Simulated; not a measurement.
Base system: KTaO$_{3}$ in the cubic perovskite structure (space group Pm-3m, No. 221; a = 3.9520 Å). Axes: x, y, z lie along the cube axes.

All numbers come from LDA, no spin-orbit coupling.

Before the change:

| Item | Value |
|---|---|
| Shortest interatomic distance | 1.976 Å |

One thing is altered: biaxial strain −1.20 %, plane normal [001], relaxed out of plane (Cartesian); in-plane vectors clamped, the third vector free. The strained cell keeps its tetragonal symmetry (P4/mmm), which holds the atoms at their centrosymmetric sites, so polar displacements are excluded.

How does this affect the out-of-plane strain, in-plane stress and shortest interatomic distance?

The out-of-plane strain is +0.41 %; the mean in-plane stress (compression positive) amounts to +7.0 GPa; the shortest interatomic distance decreases by 0.024 Å (1.976 Å → 1.952 Å).

Whether these cells are dynamically stable was not tested.
